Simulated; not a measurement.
# Surface energy of the Os(0001) slab, the mean of its two faces: levels of theory

We look at the surface energy of the Os(0001) slab, the mean of its two faces. Reaction: 8 Os (hcp) → cell A.

A: a slab of Os (hcp, P6₃/mmc) cut along (0001), 8 atoms, hexagonal cell of 2.75 Å (6.6 Å²), symmetry P-3m1 within 0.02 Å, 15.1 Å thick under 16 Å of vacuum, in-plane vectors held at the crystal's; planes from bottom to top: Os × 8; all atoms within 0.5 Å of the crystal's sites, in a cell too small to show a reconstruction; spin state with PBE: run without spin.

Setting: static, neutral cells (PAW) whose structures rest at the PBE level. The program runs with its PAW set soft_1. Other levels take these structures. The lattices are those relaxed with PBE, so at other levels the solids can be strained, which adds to the spread. A dispersion term was computed only with PBE (D3(BJ)) and r2SCAN (D4), and is taken off in the plain PBE row; LDA, PBEsol and RPBE were run without one. The runs are scalar-relativistic, without spin-orbit coupling.

```json
[
 {"Functional": "PBE", "value (J/m²)": "3.00"},
 {"Functional": "PBE+D3(BJ)", "value (J/m²)": "3.88"},
 {"Functional": "LDA", "value (J/m²)": "(withheld)"},
 {"Functional": "PBEsol", "value (J/m²)": "3.43"},
 {"Functional": "RPBE", "value (J/m²)": "2.78"},
 {"Functional": "r2SCAN+D4", "value (J/m²)": "3.54"}
]
```

**Question.** Fill in the missing entries.

**Answer.** 
- LDA, value (J/m²): 3.57

The levels shown span 1.10 J/m², from RPBE (2.78) to PBE+D3(BJ) (3.88).

Rough cost of one single point on cell A, against PBEsol's on the same shared machine and with each level's own mesh and cutoff: r2SCAN about 3 times.
